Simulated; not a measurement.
Pressure series in hypothetical P4_2/nmc SnO2

The parent structure is SnO₂ (space group P4_2/nmc, No. 137; a = 3.5578 Å, c = 5.4027 Å; a hypothetical phase, not in the database extracts checked).

Cell and atoms are relaxed at each pressure.

Level of theory: PBEsol, PAW, cutoff 420 eV, no spin-orbit coupling.

```tsv
variant	lattice parameter a	smallest direct gap
base	6.723 bohr	1.04 eV
pressure −2 GPa	6.742 bohr	0.95 eV
pressure −1 GPa	6.732 bohr	0.99 eV
pressure 0.3 GPa	6.721 bohr	1.05 eV
pressure 0.7 GPa	6.717 bohr	1.07 eV
pressure 1.5 GPa	6.710 bohr	1.10 eV
pressure 3 GPa	6.697 bohr	1.16 eV
pressure 5 GPa	6.680 bohr	1.24 eV
pressure 7.5 GPa	6.660 bohr	1.33 eV
pressure 10 GPa	6.641 bohr	1.42 eV
```

Load acts through the strain it causes; cell and atoms are relaxed under it. No phonon test of stability was made. Competing high-pressure phases were not computed. No dispersion term is included in the PBEsol runs.
